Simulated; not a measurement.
Sr on the 1x1 (100) surface of rock-salt TiN (cut with top plane N + Ti), one in a 2x2 cell, energies for each (36.1 Å²). Energies are against an atom of fcc Sr, without zero-point or thermal terms; each row is named by its start. No converged result for: 2 more starts.

Host crystal: rock-salt TiN, a metal or without a clear band gap (PBE).

Calculation: PBE (plane waves to 420 eV, PAW).

Model: 33-atom slab, 6.5 Å thick at the start under the adsorbate (thin: gaps and levels are the slab's own), 5x5x1 mesh, Fermi-Dirac 0.1 eV, dipole correction, 16 atoms held, the rest relaxed; each run with such symmetry as its start has; no spin, no spin-orbit, no U, no dispersion correction.

A negative adsorption energy means that the adsorbate is more stable on the surface than in its reference. Heights count from the host atoms within 0.3 Å of the top one.

```json
[
 {"starting site": "top N", "E_ads (eV)": "0.58", "height (Å)": "2.70", "nearest host atom (Å)": "N 2.54", "bonded to": "N + 4 Ti", "Δ work function (eV)": "-0.21", "lateral drift (Å)": "0.0"},
 {"starting site": "hollow N-N-Ti-Ti", "E_ads (eV)": "0.78", "height (Å)": "2.63", "nearest host atom (Å)": "N 2.88", "bonded to": "2 N + 2 Ti", "Δ work function (eV)": "-0.08", "lateral drift (Å)": "0.0"}
]
```
